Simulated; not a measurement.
Phonon-limited resistivity of TaAs₂ (C2/m) against temperature in μΩ·cm, PBEsol, DFPT electron-phonon coupling, linearised Boltzmann equation, harmonic crystal at a fixed cell. x, y and z are the axes of this cell:
```yaml
crystal:
  lattice:
    - [4.66647, -1.68465, 0.00943]
    - [4.66647, 1.68465, 0.00943]
    - [-3.84664, 0.00000, 6.72338]
  atoms:
    - { symbol: Ta, position: [0.84300, 0.84300, 0.80471] }
    - { symbol: Ta, position: [0.15700, 0.15700, 0.19529] }
    - { symbol: As, position: [0.14026, 0.14026, 0.52737] }
    - { symbol: As, position: [0.85974, 0.85974, 0.47263] }
    - { symbol: As, position: [0.59450, 0.59450, 0.89139] }
    - { symbol: As, position: [0.40550, 0.40550, 0.10861] }
```

```tsv
T	ρ (x)	ρ (y)	ρ (z)
273 K	44	33	39
300 K	48	37	43
350 K	56	…	50
400 K	…	48	56
500 K	78	59	67
600 K	92	69	78
```

Some entries are withheld; supply them.


- 350 K, ρ (y): 43
- 400 K, ρ (x): 63

A metal at this level (no band gap). Only scattering by harmonic phonons is included (no impurities, grain boundaries, electron-electron scattering or thermal expansion). Spin-orbit coupling is left out, which matters with elements this heavy. Values near or above 100 μΩ·cm, or paths under about 2 nm, lie near resistivity saturation, where the Boltzmann equation overshoots. Few carriers conduct, so the values hang on small band overlaps. Halving the electron mesh (28x28x12) moves the resistivity by up to 15 %. Smearing 0.20 eV; phonons on a 5x5x2 q mesh, which this run doesn't test and which matters most at low temperature.

Computed structure with no diffraction record at hand here (it may be known, metastable or hypothetical): TaAs2 (C2/m).
